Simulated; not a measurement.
One structure in several materials: (111) film, 3 layers, bare. Model cells with vacuum, each cut from its own PBE crystal and relaxed in the symmetry of the start; in-plane lattice held, smallest surface cell. Spin was allowed only where a name says so.

Candidates: Ni (fcc), spin-polarised, net moment 2.1 μB; Ag (fcc); Cu (fcc); Al (fcc). No spin-orbit coupling.

Task: Order them by work function (lowest first) at the level the program with PBE.

Result: Al (fcc) (3.8 eV), Ag (fcc) (4.5 eV), Cu (fcc) (4.8 eV), Ni (fcc), spin-polarised, net moment 2.1 μB (5.0 eV)
